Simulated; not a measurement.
We look at the energy of the reaction as written. Reaction: cell C + cell D → cell A + cell B. The sign is products less reactants.

Cell A: a supercell of 64 sites of AlAs (zinc blende, F-43m) with O on an As site (4 Al at 2.12–2.14 Å); an odd number of electrons; spin state with PBE: net moment 0.5 μB a cell, k-point mesh 2×2×2.
```yaml
crystal:
  lattice:
    - [11.45594, 0.00000, 0.00000]
    - [0.00000, 11.45594, 0.00000]
    - [0.00000, 0.00000, 11.45594]
  atoms:
    - { symbol: Al, position: [0.00104, 0.00006, 0.99994] }
    - { symbol: Al, position: [0.00360, 0.25038, 0.25255] }
    - { symbol: Al, position: [0.25139, 0.00253, 0.25253] }
    - { symbol: Al, position: [0.25132, 0.25024, 0.99875] }
    - { symbol: As, position: [0.12660, 0.12557, 0.12500] }
    - { symbol: As, position: [0.13214, 0.37427, 0.38109] }
    - { symbol: As, position: [0.37534, 0.13101, 0.38101] }
    - { symbol: As, position: [0.37604, 0.37500, 0.12500] }
    - { symbol: Al, position: [0.00360, 0.00255, 0.50038] }
    - { symbol: Al, position: [0.00224, 0.25028, 0.74972] }
    - { symbol: Al, position: [0.25132, 0.00125, 0.74976] }
    - { symbol: Al, position: [0.26846, 0.26724, 0.51724] }
    - { symbol: As, position: [0.13214, 0.13109, 0.62427] }
    - { symbol: As, position: [0.13214, 0.37573, 0.86891] }
    - { symbol: As, position: [0.37683, 0.13131, 0.86869] }
    - { symbol: O, position: [0.37703, 0.37500, 0.62500] }
    - { symbol: Al, position: [0.00360, 0.49962, 0.99745] }
    - { symbol: Al, position: [0.00104, 0.74994, 0.25006] }
    - { symbol: Al, position: [0.25132, 0.49976, 0.25125] }
    - { symbol: Al, position: [0.25139, 0.74747, 0.99747] }
    - { symbol: As, position: [0.12660, 0.62443, 0.12500] }
    - { symbol: As, position: [0.12660, 0.87500, 0.37557] }
    - { symbol: As, position: [0.37683, 0.61869, 0.38131] }
    - { symbol: As, position: [0.37607, 0.87500, 0.12500] }
    - { symbol: Al, position: [0.00224, 0.49972, 0.50028] }
    - { symbol: Al, position: [0.00360, 0.74745, 0.74962] }
    - { symbol: Al, position: [0.26846, 0.48276, 0.73276] }
    - { symbol: Al, position: [0.25132, 0.74875, 0.50024] }
    - { symbol: As, position: [0.13214, 0.61891, 0.62573] }
    - { symbol: As, position: [0.12660, 0.87500, 0.87443] }
    - { symbol: As, position: [0.37534, 0.61899, 0.86899] }
    - { symbol: As, position: [0.37604, 0.87500, 0.62500] }
    - { symbol: Al, position: [0.50058, 0.00268, 0.99732] }
    - { symbol: Al, position: [0.50082, 0.25025, 0.25119] }
    - { symbol: Al, position: [0.75097, 0.00001, 0.25001] }
    - { symbol: Al, position: [0.74839, 0.25044, 0.99735] }
    - { symbol: As, position: [0.62546, 0.12557, 0.12493] }
    - { symbol: As, position: [0.61984, 0.37571, 0.38120] }
    - { symbol: As, position: [0.87608, 0.12553, 0.37553] }
    - { symbol: As, position: [0.87598, 0.37500, 0.12500] }
    - { symbol: Al, position: [0.50082, 0.00119, 0.50025] }
    - { symbol: Al, position: [0.48344, 0.26783, 0.73217] }
    - { symbol: Al, position: [0.74839, 0.00265, 0.74956] }
    - { symbol: Al, position: [0.74983, 0.25020, 0.50020] }
    - { symbol: As, position: [0.61984, 0.13120, 0.62571] }
    - { symbol: As, position: [0.61984, 0.37429, 0.86880] }
    - { symbol: As, position: [0.87599, 0.12560, 0.87440] }
    - { symbol: As, position: [0.87600, 0.37500, 0.62500] }
    - { symbol: Al, position: [0.50082, 0.49975, 0.99881] }
    - { symbol: Al, position: [0.50058, 0.74732, 0.25268] }
    - { symbol: Al, position: [0.74839, 0.49956, 0.25265] }
    - { symbol: Al, position: [0.75097, 0.74999, 0.99999] }
    - { symbol: As, position: [0.62546, 0.62443, 0.12507] }
    - { symbol: As, position: [0.62546, 0.87493, 0.37557] }
    - { symbol: As, position: [0.87599, 0.62440, 0.37560] }
    - { symbol: As, position: [0.87603, 0.87500, 0.12500] }
    - { symbol: Al, position: [0.48344, 0.48217, 0.51783] }
    - { symbol: Al, position: [0.50082, 0.74881, 0.74975] }
    - { symbol: Al, position: [0.74983, 0.49980, 0.74980] }
    - { symbol: Al, position: [0.74839, 0.74735, 0.50044] }
    - { symbol: As, position: [0.61984, 0.61880, 0.62429] }
    - { symbol: As, position: [0.62546, 0.87507, 0.87443] }
    - { symbol: As, position: [0.87608, 0.62447, 0.87447] }
    - { symbol: As, position: [0.87598, 0.87500, 0.62500] }
```

Cell B: a supercell of 64 sites of GaAs (zinc blende, F-43m) with C on an As site (4 Ga at 2.07 Å); an odd number of electrons; spin state with PBE: no moments, k-point mesh 2×2×2.
```yaml
crystal:
  lattice:
    - [11.49285, 0.00000, 0.00000]
    - [0.00000, 11.49285, 0.00000]
    - [0.00000, 0.00000, 11.49285]
  atoms:
    - { symbol: Ga, position: [0.00015, 0.00015, 0.99985] }
    - { symbol: Ga, position: [0.00277, 0.25097, 0.25277] }
    - { symbol: Ga, position: [0.25097, 0.00277, 0.25277] }
    - { symbol: Ga, position: [0.25004, 0.25004, 0.99814] }
    - { symbol: As, position: [0.12561, 0.12561, 0.12508] }
    - { symbol: As, position: [0.13091, 0.37356, 0.38091] }
    - { symbol: As, position: [0.37356, 0.13091, 0.38091] }
    - { symbol: As, position: [0.37500, 0.37500, 0.12500] }
    - { symbol: Ga, position: [0.00277, 0.00277, 0.50097] }
    - { symbol: Ga, position: [0.00186, 0.25004, 0.74996] }
    - { symbol: Ga, position: [0.25004, 0.00186, 0.74996] }
    - { symbol: Ga, position: [0.27088, 0.27088, 0.52088] }
    - { symbol: As, position: [0.13091, 0.13091, 0.62356] }
    - { symbol: As, position: [0.13091, 0.37644, 0.86909] }
    - { symbol: As, position: [0.37644, 0.13091, 0.86909] }
    - { symbol: C, position: [0.37500, 0.37500, 0.62500] }
    - { symbol: Ga, position: [0.00277, 0.49903, 0.99723] }
    - { symbol: Ga, position: [0.00015, 0.74985, 0.25015] }
    - { symbol: Ga, position: [0.25004, 0.49996, 0.25186] }
    - { symbol: Ga, position: [0.25097, 0.74723, 0.99723] }
    - { symbol: As, position: [0.12561, 0.62439, 0.12492] }
    - { symbol: As, position: [0.12561, 0.87508, 0.37561] }
    - { symbol: As, position: [0.37644, 0.61909, 0.38091] }
    - { symbol: As, position: [0.37500, 0.87500, 0.12500] }
    - { symbol: Ga, position: [0.00186, 0.49996, 0.50004] }
    - { symbol: Ga, position: [0.00277, 0.74723, 0.74903] }
    - { symbol: Ga, position: [0.27088, 0.47912, 0.72912] }
    - { symbol: Ga, position: [0.25004, 0.74814, 0.50004] }
    - { symbol: As, position: [0.13091, 0.61909, 0.62644] }
    - { symbol: As, position: [0.12561, 0.87492, 0.87439] }
    - { symbol: As, position: [0.37356, 0.61909, 0.86909] }
    - { symbol: As, position: [0.37500, 0.87500, 0.62500] }
    - { symbol: Ga, position: [0.49903, 0.00277, 0.99723] }
    - { symbol: Ga, position: [0.49996, 0.25004, 0.25186] }
    - { symbol: Ga, position: [0.74985, 0.00015, 0.25015] }
    - { symbol: Ga, position: [0.74723, 0.25097, 0.99723] }
    - { symbol: As, position: [0.62439, 0.12561, 0.12492] }
    - { symbol: As, position: [0.61909, 0.37644, 0.38091] }
    - { symbol: As, position: [0.87508, 0.12561, 0.37561] }
    - { symbol: As, position: [0.87500, 0.37500, 0.12500] }
    - { symbol: Ga, position: [0.49996, 0.00186, 0.50004] }
    - { symbol: Ga, position: [0.47912, 0.27088, 0.72912] }
    - { symbol: Ga, position: [0.74723, 0.00277, 0.74903] }
    - { symbol: Ga, position: [0.74814, 0.25004, 0.50004] }
    - { symbol: As, position: [0.61909, 0.13091, 0.62644] }
    - { symbol: As, position: [0.61909, 0.37356, 0.86909] }
    - { symbol: As, position: [0.87492, 0.12561, 0.87439] }
    - { symbol: As, position: [0.87500, 0.37500, 0.62500] }
    - { symbol: Ga, position: [0.49996, 0.49996, 0.99814] }
    - { symbol: Ga, position: [0.49903, 0.74723, 0.25277] }
    - { symbol: Ga, position: [0.74723, 0.49903, 0.25277] }
    - { symbol: Ga, position: [0.74985, 0.74985, 0.99985] }
    - { symbol: As, position: [0.62439, 0.62439, 0.12508] }
    - { symbol: As, position: [0.62439, 0.87492, 0.37561] }
    - { symbol: As, position: [0.87492, 0.62439, 0.37561] }
    - { symbol: As, position: [0.87500, 0.87500, 0.12500] }
    - { symbol: Ga, position: [0.47912, 0.47912, 0.52088] }
    - { symbol: Ga, position: [0.49996, 0.74814, 0.74996] }
    - { symbol: Ga, position: [0.74814, 0.49996, 0.74996] }
    - { symbol: Ga, position: [0.74723, 0.74723, 0.50097] }
    - { symbol: As, position: [0.61909, 0.61909, 0.62356] }
    - { symbol: As, position: [0.62439, 0.87508, 0.87439] }
    - { symbol: As, position: [0.87508, 0.62439, 0.87439] }
    - { symbol: As, position: [0.87500, 0.87500, 0.62500] }
```

Cell C: a supercell of 64 sites of GaAs (zinc blende, F-43m) with O on an As site (4 Ga at 2.20 Å); an odd number of electrons; spin state with PBE: no moments, k-point mesh 2×2×2.
```
CELL_PARAMETERS angstrom
     11.49285     0.00000     0.00000
      0.00000    11.49285     0.00000
      0.00000     0.00000    11.49285
ATOMIC_POSITIONS crystal
  Ga 0.00085 0.99983 0.00017
  Ga 0.00334 0.24999 0.25228
  Ga 0.25103 0.00226 0.25226
  Ga 0.25110 0.25000 0.99973
  As 0.12632 0.12527 0.12516
  As 0.13084 0.37577 0.37982
  As 0.37672 0.12984 0.37984
  As 0.37600 0.37500 0.12500
  Ga 0.00334 0.00228 0.49999
  Ga 0.00123 0.25008 0.74992
  Ga 0.25110 0.00027 0.75000
  Ga 0.26522 0.26426 0.51426
  As 0.13084 0.12982 0.62577
  As 0.13084 0.37423 0.87018
  As 0.37538 0.12977 0.87023
  O  0.37588 0.37500 0.62500
  Ga 0.00334 0.50001 0.99772
  Ga 0.00085 0.75017 0.24983
  Ga 0.25110 0.50000 0.25027
  Ga 0.25103 0.74774 0.99774
  As 0.12632 0.62473 0.12484
  As 0.12632 0.87516 0.37527
  As 0.37538 0.62023 0.37977
  As 0.37603 0.87500 0.12500
  Ga 0.00123 0.49992 0.50008
  Ga 0.00334 0.74772 0.75001
  Ga 0.26522 0.48574 0.73574
  Ga 0.25110 0.74973 0.50000
  As 0.13084 0.62018 0.62423
  As 0.12632 0.87484 0.87473
  As 0.37672 0.62016 0.87016
  As 0.37600 0.87500 0.62500
  Ga 0.50109 0.00220 0.99780
  Ga 0.50096 0.25006 0.25027
  Ga 0.75120 0.99984 0.24984
  Ga 0.74885 0.24996 0.99781
  As 0.62574 0.12531 0.12489
  As 0.62125 0.37428 0.37976
  As 0.87622 0.12529 0.37529
  As 0.87611 0.37500 0.12500
  Ga 0.50096 0.00027 0.50006
  Ga 0.48682 0.26415 0.73585
  Ga 0.74885 0.00219 0.75004
  Ga 0.75072 0.25000 0.50000
  As 0.62125 0.12976 0.62428
  As 0.62125 0.37572 0.87024
  As 0.87589 0.12528 0.87472
  As 0.87591 0.37500 0.62500
  Ga 0.50096 0.49994 0.99973
  Ga 0.50109 0.74780 0.25220
  Ga 0.74885 0.50004 0.25219
  Ga 0.75120 0.75016 0.00016
  As 0.62574 0.62469 0.12511
  As 0.62574 0.87489 0.37531
  As 0.87589 0.62472 0.37528
  As 0.87599 0.87500 0.12500
  Ga 0.48682 0.48585 0.51415
  Ga 0.50096 0.74973 0.74994
  Ga 0.75072 0.50000 0.75000
  Ga 0.74885 0.74781 0.49996
  As 0.62125 0.62024 0.62572
  As 0.62574 0.87511 0.87469
  As 0.87622 0.62471 0.87471
  As 0.87611 0.87500 0.62500
```

Cell D: a supercell of 64 sites of AlAs (zinc blende, F-43m) with C on an As site (4 Al at 2.03 Å); an odd number of electrons; spin state with PBE: no moments, k-point mesh 2×2×2.
```
CELL_PARAMETERS angstrom
     11.45594     0.00000     0.00000
      0.00000    11.45594     0.00000
      0.00000     0.00000    11.45594
ATOMIC_POSITIONS crystal
  Al 0.00017 0.00017 0.99983
  Al 0.00311 0.25125 0.25311
  Al 0.25125 0.00311 0.25311
  Al 0.25012 0.25012 0.99783
  As 0.12565 0.12565 0.12507
  As 0.13151 0.37303 0.38151
  As 0.37303 0.13151 0.38151
  As 0.37500 0.37500 0.12500
  Al 0.00311 0.00311 0.50125
  Al 0.00217 0.25012 0.74988
  Al 0.25012 0.00217 0.74988
  Al 0.27249 0.27249 0.52249
  As 0.13151 0.13151 0.62303
  As 0.13151 0.37697 0.86849
  As 0.37697 0.13151 0.86849
  C  0.37500 0.37500 0.62500
  Al 0.00311 0.49875 0.99689
  Al 0.00017 0.74983 0.25017
  Al 0.25012 0.49988 0.25217
  Al 0.25125 0.74689 0.99689
  As 0.12565 0.62435 0.12493
  As 0.12565 0.87507 0.37565
  As 0.37697 0.61849 0.38151
  As 0.37500 0.87500 0.12500
  Al 0.00217 0.49988 0.50012
  Al 0.00311 0.74689 0.74875
  Al 0.27249 0.47751 0.72751
  Al 0.25012 0.74783 0.50012
  As 0.13151 0.61849 0.62697
  As 0.12565 0.87493 0.87435
  As 0.37303 0.61849 0.86849
  As 0.37500 0.87500 0.62500
  Al 0.49875 0.00311 0.99689
  Al 0.49988 0.25012 0.25217
  Al 0.74983 0.00017 0.25017
  Al 0.74689 0.25125 0.99689
  As 0.62435 0.12565 0.12493
  As 0.61849 0.37697 0.38151
  As 0.87507 0.12565 0.37565
  As 0.87500 0.37500 0.12500
  Al 0.49988 0.00217 0.50012
  Al 0.47751 0.27249 0.72751
  Al 0.74689 0.00311 0.74875
  Al 0.74783 0.25012 0.50012
  As 0.61849 0.13151 0.62697
  As 0.61849 0.37303 0.86849
  As 0.87493 0.12565 0.87435
  As 0.87500 0.37500 0.62500
  Al 0.49988 0.49988 0.99783
  Al 0.49875 0.74689 0.25311
  Al 0.74689 0.49875 0.25311
  Al 0.74983 0.74983 0.99983
  As 0.62435 0.62435 0.12507
  As 0.62435 0.87493 0.37565
  As 0.87493 0.62435 0.37565
  As 0.87500 0.87500 0.12500
  Al 0.47751 0.47751 0.52249
  Al 0.49988 0.74783 0.74988
  Al 0.74783 0.49988 0.74988
  Al 0.74689 0.74689 0.50125
  As 0.61849 0.61849 0.62303
  As 0.62435 0.87507 0.87435
  As 0.87507 0.62435 0.87435
  As 0.87500 0.87500 0.62500
```

All numbers come from an electronic-structure code, plane waves with PAW, the program's default PAW set, cutoff 420 eV, 500 eV for r2SCAN. The structures are at rest with PBE, within the held lattices; other levels are single points on them. Neutral cells; Fermi-Dirac smearing of at most 0.05 eV in the solids, energies taken to zero width. The lattices are those relaxed with PBE, so at other levels the solids can be strained, which adds to the spread. Larger cells are relaxed from a start prepared with the learned potential CHGNet till forces fall under 0.03 eV/Å, which some starts already meet. A dispersion term (D3(BJ), or D4 for r2SCAN) was computed beside these levels and is taken off wherever the name lacks it. Nuclei at rest; no vibrational terms. Cells are local rest points, mostly with their start's symmetry. Spin states are those reached from the starting moments, not proven ground states. Values are for these cell sizes. Cell B has symmetry P-43m and got no random move, so less symmetric positions, which may lie lower, weren't tried. Cell C has symmetry Cmm2 and got no random move, so less symmetric positions, which may lie lower, weren't tried.

Problem. Give the value at the level r2SCAN.

Solution. -0.18 eV, for cell C + cell D → cell A + cell B.

Problem. What do the other levels give, and how wide is the spread?

Solution. 
| Level | value (eV) | less r2SCAN |
|---|---|---|
| PBE | -0.16 | 0.02 |

The levels span only 0.02 eV, too little to tell them apart.
